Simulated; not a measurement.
The starting structures come from a database of crystals and need not be the phases stable at ambient conditions.

 Where the default PAW files enter, the runs use the earlier of the program's two default sets.

```yaml
crystal:
  lattice:
    - [5.26859, 0.00000, 0.00000]
    - [0.00000, 5.26859, 0.00000]
    - [2.63429, -2.63429, 5.29582]
  atoms:
    - { symbol: Zn, position: [0.00000, 0.00000, 0.00000] }
    - { symbol: Cu, position: [0.75000, 0.75000, 0.50000] }
    - { symbol: Cu, position: [0.25000, 0.25000, 0.50000] }
    - { symbol: Ge, position: [0.50000, 0.50000, 0.00000] }
    - { symbol: S, position: [0.12988, 0.87012, 0.25470] }
    - { symbol: S, position: [0.87012, 0.61542, 0.74530] }
    - { symbol: S, position: [0.61542, 0.38458, 0.25470] }
    - { symbol: S, position: [0.38458, 0.12988, 0.74530] }
```

Space group of this cell: I-42m. The cell is taken as given; by PBEsol its mean pressure is -0.8 GPa.

Calculation: PBEsol (plane waves, PAW).

The current runs along the normal of the first two printed vectors; no spin-orbit coupling. Scaled by the factor s: the length along the current (ions clamped). Meshes 6×6×6 and 6×6 across the current in all rows.

| s | mean pressure (GPa) | slowest mid-gap decay constant κ (1/Å) |
|---|---|---|
| 0.97 | 1.9 | 0.085 |
| 1.00 | -0.8 | 0.072 |
| 1.03 | -3.1 | ? |

Question: Take the slope of the slowest mid-gap decay constant κ against ln s from the two given rows, extrapolate to s = 1.03, and say what the run there gives.

Answer: Slope = (0.085 − 0.072) / ln 0.97 = -0.427 1/Å. The line gives 0.072 + (-0.427) × ln 1.03 = 0.059 1/Å. The run gives 0.058 1/Å, 0.001 1/Å under the line, 11 % of the predicted step.
